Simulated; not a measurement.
# Li, response to strain

The reference is Li in the bcc (W type) structure (space group Im-3m, No. 229; a = 3.435 Å; relaxed with 0.1 eV smearing).

Strains are applied to the cell and any free atomic positions relax.

All numbers come from PBE, spin-orbit coupling left out.

```csv
isotropic strain (%),pressure (GPa)
-3,1.5
-1.5,0.7
-0.5,0.2
0,0.0
0.5,-0.2
1.5,-0.6
2,-0.7
2.5,?
3,-1.1
```

Task: Fit P = P₀ − Bδ + Cδ² with δ = (1 + ε)³ − 1 to the rows shown and predict the withheld row.

Result: Least squares on the printed values gives P₀ = 0.0 GPa, B = 14.4 GPa, C = 30.2 GPa (largest residual 0.1 GPa); this predicts -0.9 GPa, and the run gives -0.9 GPa, in agreement.

No phonon test of stability was made.
